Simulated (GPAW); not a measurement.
Input and output of a self-consistent single point for BaCd2P2 (P-3m1, 5 atoms in the cell) (GPAW).

Method: LDA (Perdew-Wang 92), GPAW PAW datasets LDA (gpaw-data 1.0.1) (plane waves; GPAW).

```
CELL_PARAMETERS angstrom
      4.39505     0.00000     0.00000
     -2.19752     3.80622     0.00000
      0.00000     0.00000     7.54251
ATOMIC_POSITIONS crystal
  Ba 0.00000 0.00000 0.00000
  Cd 0.66667 0.33333 0.36969
  Cd 0.33333 0.66667 0.63031
  P  0.66667 0.33333 0.73157
  P  0.33333 0.66667 0.26843
```

Reference input (self-consistent single point, DFT LDA (Perdew-Wang 92), plane waves, GPAW PAW datasets LDA (gpaw-data 1.0.1)): mode = pw; ecut = 600 eV; xc = LDA; kpts = 5 5 3; mesh shift (steps) = 0 0 0; occupations.name = fermi-dirac; occupations.width = 0.01 eV; nbands = -6; convergence.density = 1e-05 e/electron; convergence.energy = 1e-05 eV/electron; convergence.bands = -4; symmetry.symmorphic = false. This run's input differs from it in these lines:

```diff
@@ -17,3 +17,3 @@
             xc='LDA',
-            kpts=(5, 5, 3),
+            kpts={'size': (3, 3, 2), 'gamma': True},
             occupations={'name': 'fermi-dirac', 'width': 0.01},
```

Output (repeated stretches shortened):

```
     iter     time        total  log10-change:
                         energy   eigst   dens
iter:   1 --:--:--   -22.186118   +0.49
iter:   2 --:--:--   -21.811600   -0.44  -1.10
iter:   3 --:--:--   -20.562524   -0.91  -1.14
iter:   4 --:--:--   -20.592175   -1.66  -1.41
iter:   5 --:--:--   -20.732103   -1.01  -1.50
iter:   6 --:--:--   -20.537155   -2.03  -1.60
iter:   7 --:--:--   -20.461463   -2.13  -1.80
iter:   8 --:--:--   -20.460260   -3.06  -2.39
iter:   9 --:--:--   -20.460222   -4.34  -2.85
iter:  10 --:--:--   -20.460368c  -4.72  -2.89
iter:  11 --:--:--   -20.460181c  -5.24  -3.01
   [... lines left out ...]
iter:  17 --:--:--   -20.459965c  -6.72  -3.82
iter:  18 --:--:--   -20.459964c  -6.54  -4.15
iter:  19 --:--:--   -20.459964c  -7.37  -4.27
iter:  20 --:--:--   -20.459963c  -7.45c -4.34
iter:  21 --:--:--   -20.459963c  -7.84c -4.48
iter:  22 --:--:--   -20.459963c  -8.36c -4.51
iter:  23 --:--:--   -20.459963c  -8.75c -4.60
iter:  24 --:--:--   -20.459963c  -8.39c -4.64
iter:  25 --:--:--   -20.459963c  -9.18c -4.74
iter:  26 --:--:--   -20.459963c  -8.83c -4.78
iter:  27 --:--:--   -20.459963c  -9.57c -4.90
iter:  28 --:--:--   -20.459963c  -8.27c -4.97
iter:  29 --:--:--   -20.459963c  -9.60c -5.13c
Converged after 29 iterations.

Dipole moment: (-0.000000, 0.000000, 0.000000) |e|*Ang

Energy contributions relative to reference atoms: (reference = -543724.918471)

Kinetic:        +24.994451
Potential:      -19.360095
External:        +0.000000
XC:             -26.159615
Entropy (-ST):   -0.000000
Local:           +0.065295
SIC:             +0.000000
--------------------------
Free energy:    -20.459963
Extrapolated:   -20.459963

Showing only first 2 kpts
 Kpt  Band  Eigenvalues  Occupancy
  0    20      6.34953    2.00000
  0    21      6.34955    2.00000
  0    22      6.91047    0.00000
  0    23      7.00618    0.00000

  1    20      5.66607    2.00000
  1    21      5.66612    2.00000
  1    22      6.84299    0.00000
  1    23      7.99179    0.00000

Fermi level: 6.63137

Gap: 0.493 eV
Transition (v -> c):
   [... lines left out ...]
Direct gap: 0.561 eV
   [... lines left out ...]
Energy (eV): -20.459963

Forces in eV/Ang:
  0 Ba    0.00000    0.00000    0.00000
  1 Cd   -0.00000    0.00000    0.03326
  2 Cd    0.00000   -0.00000   -0.03326
  3 P    -0.00000    0.00000    0.20647
  4 P     0.00000    0.00000   -0.20647

Stress tensor:
     0.017588    -0.000000     0.000000
    -0.000000     0.017588     0.000000
     0.000000     0.000000     0.019003
Stress (GPa, Voigt): [ 2.8179  2.8179  3.0446  0.      0.     -0.    ]
```

The run converged in 29 iterations. GPAW prints stress with tension positive. Against the reference run the free energy rises by 49.7 meV/atom, the pressure moves little (-2.91 to -2.89 GPa), the largest force goes from 0.029 to 0.206 eV/Å and the gap on the mesh goes from 0.572 to 0.493 eV.

The starting cell comes from a database of computed structures (which also holds hypothetical and non-ambient phases and stackings), without a prior relaxation at this level. Its lattice was rescaled by a random factor within 2.5 % of one.

Cost on one core of a shared machine: roughly 30 s.
